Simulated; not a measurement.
# Response to strain in C

The reference is C in the diamond structure (space group Fd-3m, No. 227; a = 3.5317 Å). Axes: x, y, z lie along the cube axes.

Strains are applied to the cell and any free atomic positions relax; under biaxial strain the out-of-plane vector relaxes too.

Calculations: LDA (plane waves to 420 eV, PAW, without spin-orbit coupling).

```json
[
 {"change": "base", "band gap": "4.17 eV", "electron mass": "1.8 mₑ along k, 0.29 mₑ across (off the special points)", "out-of-plane strain": "–"},
 {"change": "biaxial strain −3.00 %, plane normal [001], relaxed out of plane", "band gap": "3.78 eV", "electron mass": "1.6 mₑ along k, 0.29 mₑ across (off the special points)", "out-of-plane strain": "+0.83 %"},
 {"change": "biaxial strain −2.50 %, plane normal [001], relaxed out of plane", "band gap": "3.85 eV", "electron mass": "1.6 mₑ along k, 0.29 mₑ across (off the special points)", "out-of-plane strain": "+0.69 %"},
 {"change": "biaxial strain −2.00 %, plane normal [001], relaxed out of plane", "band gap": "3.92 eV", "electron mass": "1.6 mₑ along k, 0.29 mₑ across (off the special points)", "out-of-plane strain": "+0.55 %"},
 {"change": "biaxial strain −1.00 %, plane normal [001], relaxed out of plane", "band gap": "4.05 eV", "electron mass": "1.6 mₑ along k, 0.29 mₑ across (off the special points)", "out-of-plane strain": "+0.27 %"},
 {"change": "biaxial strain +0.50 %, plane normal [001], relaxed out of plane", "band gap": "3.99 eV", "electron mass": "1.6 mₑ along k, 0.29 mₑ across (off the special points)", "out-of-plane strain": "-0.13 %"},
 {"change": "biaxial strain +1.00 %, plane normal [001], relaxed out of plane", "band gap": "3.80 eV", "electron mass": "1.6 mₑ along k, 0.29 mₑ across (off the special points)", "out-of-plane strain": "-0.27 %"},
 {"change": "biaxial strain +1.50 %, plane normal [001], relaxed out of plane", "band gap": "3.63 eV", "electron mass": "1.6 mₑ along k, 0.29 mₑ across (off the special points)", "out-of-plane strain": "-0.40 %"},
 {"change": "biaxial strain +2.00 %, plane normal [001], relaxed out of plane", "band gap": "3.45 eV", "electron mass": "1.5 mₑ along k, 0.29 mₑ across (off the special points)", "out-of-plane strain": "-0.53 %"},
 {"change": "biaxial strain +2.50 %, plane normal [001], relaxed out of plane", "band gap": "3.28 eV", "electron mass": "1.5 mₑ along k, 0.29 mₑ across (off the special points)", "out-of-plane strain": "-0.66 %"}
]
```

Effective masses come from finite differences of ±0.01 Å⁻¹. Along k means along the line from Γ to the band edge. The step in this mass from 1.8 mₑ in the base to 1.6 mₑ under small strains of either sign isn't a response to strain, which would vanish smoothly towards zero strain; it most likely comes from how the band edge was sampled in the different cells. Whether these cells are dynamically stable was not tested. k-point labels follow each cell's own Brillouin zone.

The program is an electronic-structure code.
